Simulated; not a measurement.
Slip on pyramidal I {10-11} along 1/3<11-20> across hcp crystals. Tilted periodic cells with one fault, atoms relaxed along the normal alone, height of the stack held; peaks read from 12 or 18 points a line.

Candidates: Os (hcp), cut in the gap of 0.35 Å; Hf (hcp), cut in the gap of 2.03 Å; Be (hcp), cut in the gap of 1.43 Å; Mg (hcp), cut in the gap of 2.04 Å. Spin-orbit coupling is left out.

Problem. Rank these by highest fault energy (lowest first), as PBE run with an electronic-structure code gives it.

Solution. Mg (hcp), cut in the gap of 2.04 Å (0.32 J/m²), Hf (hcp), cut in the gap of 2.03 Å (0.87 J/m²), Be (hcp), cut in the gap of 1.43 Å (1.7 J/m²), Os (hcp), cut in the gap of 0.35 Å (2.3 J/m²)
